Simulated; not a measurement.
## HfO2, response to strain

The parent structure is HfO2 in the fluorite structure (space group Fm-3m, No. 225; a = 5.0976 Å). Axes: x, y, z lie along the cube axes.

Strains are applied to the cell and any free atomic positions relax.

The values are results of PBE, PAW, 420 eV (without spin-orbit coupling), not measurements.

Candidates:
(a) uniaxial strain ε_zz = −1.50 %
(b) uniaxial strain ε_zz = +2.50 %
(c) uniaxial strain ε_zz = −1.00 %
(d) uniaxial strain ε_zz = −2.50 %
(e) uniaxial strain ε_zz = +0.50 %

Notes on the quantities. energy relative to the base: free energy F.

Order them by energy relative to the base, lowest first.

(e) uniaxial strain ε_zz = +0.50 % (+0.5 meV/atom), (c) uniaxial strain ε_zz = −1.00 % (+1.9 meV/atom), (a) uniaxial strain ε_zz = −1.50 % (+4.3 meV/atom), (b) uniaxial strain ε_zz = +2.50 % (+11 meV/atom), (d) uniaxial strain ε_zz = −2.50 % (+12 meV/atom)

No phonon test of stability was made. This is not the structure that HfO2 has at room temperature and ambient pressure.
